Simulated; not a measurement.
WO3 (P2₁/c, No. 14, 32 atoms in the cell; start mp-619461) was calculated with r²SCAN+rVV10 (PAW).

Input:

Input:
```yaml
crystal:
  lattice:
    - [7.4717719875, 0.0, -0.1004291965]
    - [0.0, 7.286136725, 0.0]
    - [-0.1248229292, 0.0, 7.7012640169]
  atoms:
    - { symbol: W, position: [0.4749716205, 0.2496514791, 0.2172077677] }
    - { symbol: W, position: [0.5250283795, 0.7503485209, 0.7827922323] }
    - { symbol: W, position: [0.5250283795, 0.7496514791, 0.2827922323] }
    - { symbol: W, position: [0.4749716205, 0.2503485209, 0.7172077677] }
    - { symbol: W, position: [0.9787004654, 0.2421059646, 0.2837227198] }
    - { symbol: W, position: [0.0212995346, 0.7578940354, 0.7162772802] }
    - { symbol: W, position: [0.0212995346, 0.7421059646, 0.2162772802] }
    - { symbol: W, position: [0.9787004654, 0.2578940354, 0.7837227198] }
    - { symbol: O, position: [-0.0087943511, 0.2059835117, 0.0064404481] }
    - { symbol: O, position: [1.0087943511, 0.7940164883, 0.9935595519] }
    - { symbol: O, position: [1.0087943511, 0.7059835117, 0.4935595519] }
    - { symbol: O, position: [-0.0087943511, 0.2940164883, 0.5064404481] }
    - { symbol: O, position: [0.4894758186, 0.2080983892, 0.4934945819] }
    - { symbol: O, position: [0.5105241814, 0.7919016108, 0.5065054181] }
    - { symbol: O, position: [0.5105241814, 0.7080983892, 0.0065054181] }
    - { symbol: O, position: [0.4894758186, 0.2919016108, 0.9934945819] }
    - { symbol: O, position: [0.0436417104, 0.9992643025, 0.2932181534] }
    - { symbol: O, position: [0.9563582896, 0.0007356975, 0.7067818466] }
    - { symbol: O, position: [0.9563582896, 0.4992643025, 0.2067818466] }
    - { symbol: O, position: [0.0436417104, 0.5007356975, 0.7932181534] }
    - { symbol: O, position: [0.5440618641, 0.4974129404, 0.2905150995] }
    - { symbol: O, position: [0.4559381359, 0.5025870596, 0.7094849005] }
    - { symbol: O, position: [0.4559381359, 0.9974129404, 0.2094849005] }
    - { symbol: O, position: [0.5440618641, 0.0025870596, 0.7905150995] }
    - { symbol: O, position: [0.2581662902, 0.7064941211, 0.2467742491] }
    - { symbol: O, position: [0.7418337098, 0.2935058789, 0.7532257509] }
    - { symbol: O, position: [0.7418337098, 0.2064941211, 0.2532257509] }
    - { symbol: O, position: [0.2581662902, 0.7935058789, 0.7467742491] }
    - { symbol: O, position: [0.7586759222, 0.7961123149, 0.252970443] }
    - { symbol: O, position: [0.2413240778, 0.2038876851, 0.747029557] }
    - { symbol: O, position: [0.2413240778, 0.2961123149, 0.247029557] }
    - { symbol: O, position: [0.7586759222, 0.7038876851, 0.752970443] }
basis:
  ecutwfc: 560
  ecutrho_ratio: 4
  xc_grid: 3
kpoints:
  mp_grid: { grid: [6, 6, 6] }
  band_path:
    path:
      - [0.0, 0.0, 0.0]
      - [0.0, 0.166667, 0.0]
      - [0.0, 0.333333, 0.0]
      - [0.0, 0.5, 0.0]
      - [0.0, 0.5, 0.166667]
      - [0.0, 0.5, 0.333333]
      - [0.0, 0.5, 0.5]
      - [0.0, 0.333333, 0.5]
      - [0.0, 0.166667, 0.5]
      - [0.0, 0.0, 0.5]
      - [0.0, 0.0, 0.333333]
      - [0.0, 0.0, 0.166667]
      - [-0.1, 0.0, 0.1]
      - [-0.2, 0.0, 0.2]
      - [-0.3, 0.0, 0.3]
      - [-0.4, 0.0, 0.4]
      - [-0.5, 0.0, 0.5]
      - [-0.5, 0.166667, 0.5]
      - [-0.5, 0.333333, 0.5]
      - [-0.5, 0.5, 0.5]
      - [-0.4, 0.5, 0.4]
      - [-0.3, 0.5, 0.3]
      - [-0.2, 0.5, 0.2]
      - [-0.1, 0.5, 0.1]
      - [-0.166667, 0.5, 0.0]
      - [-0.333333, 0.5, 0.0]
      - [-0.5, 0.5, 0.0]
      - [-0.5, 0.333333, 0.0]
      - [-0.5, 0.166667, 0.0]
      - [-0.5, 0.0, 0.0]
      - [-0.333333, 0.0, 0.0]
      - [-0.166667, 0.0, 0.0]
    npoints: 1
hamiltonian:
  xc: r2scan
  dispersion: rvv10
  pseudopotentials: { kind: paw }
scf:
  occupations: { method: fermi_dirac, width: 0.01 }
  convergence: { dr2_threshold: 0.0000000032 }
output:
  forces: true
  stress: true
  eigenvalues: true
  write_bands: true
```

From the output:

```
Crystal: 32 atoms, lattice volume = 419.168 Å³
Basis set: ecut = 560 eV, 12609 PW (Γ), exchange–correlation on 180×180×180 points (27 copies of the dense FFT grid, shifted against one another)
Bands: 160, of which v1, the nominal top of the filled ones, is band 128 counted from 1 (127 counted from 0)
Symmetry: 4 space group operations
Space group: P21/c (ITA 14), of the structure as read, at distance tolerance 7.5e-5 Å
k-points: 80 of 216
Functional: x = r2scan, c = r2scan + rvv10(b = 11.95, C = 0.0093); τ floored in thin density (d = 2e-4 eV/Å³)
SCF iter   1: F=—  HF=-96805.780775 eV  |F-HF|=—  |Δ(HF+E_count)|=         —  Δρ=1.08e-2  dr2=6.10e-1  dr2_τ=2.40e0
SCF iter   2: F=—  HF=-96806.057578 eV  |F-HF|=—  |Δ(HF+E_count)|=   2.77e-1  Δρ=6.09e-3  dr2=5.70e-2  dr2_τ=4.33e-2
  ...
SCF iter  11: F=—  HF=-96806.057843 eV  |F-HF|=—  |Δ(HF+E_count)|=   7.99e-9  Δρ=1.41e-6  dr2=7.33e-9  dr2_τ=9.79e-10
SCF iter  12: F=-96806.057843 eV  HF=-96806.057843 eV  |F-HF|=1.46e-10  |Δ(HF+E_count)|=  6.84e-10  Δρ=1.76e-7  dr2=9.47e-11  dr2_τ=2.15e-11
SCF 1 converged in 12 iterations: F = -96806.057843 eV  dr2 = 9.47e-11
SCF converged after 12 iterations
Free energy (F): -96806.057843 eV
  ...
  atom   8  W     -0.00105304    -0.00080323     0.00073924
  atom   9  O      0.00018471    -0.00018816    -0.00068424
  atom  10  O     -0.00018471     0.00018816     0.00068424
  atom  11  O     -0.00018471    -0.00018816     0.00068424
  atom  12  O      0.00018471     0.00018816    -0.00068424
  atom  13  O      0.00022953    -0.00011298     0.00102274
  atom  14  O     -0.00022953     0.00011298    -0.00102274
  atom  15  O     -0.00022953    -0.00011298    -0.00102274
  atom  16  O      0.00022953     0.00011298     0.00102274
  atom  17  O      0.00048227    -0.00085979    -0.00011148
  atom  18  O     -0.00048227     0.00085979     0.00011148
  atom  19  O     -0.00048227    -0.00085979     0.00011148
  atom  20  O      0.00048227     0.00085979    -0.00011148
  atom  21  O      0.00036136     0.00065085    -0.00010483
  atom  22  O     -0.00036136    -0.00065085     0.00010483
  atom  23  O     -0.00036136     0.00065085     0.00010483
  atom  24  O      0.00036136    -0.00065085    -0.00010483
  atom  25  O      0.00113150     0.00047380     0.00028404
  atom  26  O     -0.00113150    -0.00047380    -0.00028404
  atom  27  O     -0.00113150     0.00047380    -0.00028404
  atom  28  O      0.00113150    -0.00047380     0.00028404
  atom  29  O     -0.00084249     0.00028960     0.00027323
  atom  30  O      0.00084249    -0.00028960    -0.00027323
  atom  31  O      0.00084249     0.00028960    -0.00027323
  atom  32  O     -0.00084249    -0.00028960     0.00027323
--- Stress (GPa, compression-positive) ---
        0.000445       0.000000      -0.002784
        0.000000      -0.000076       0.000000
       -0.002783       0.000000      -0.004346
  P = ⅓ Tr σ = -0.0013 GPa (-0.013 kbar)
```

The PAW data were made under PBE.

A start named mp-… is a Materials Project structure, which need not be a measured phase.
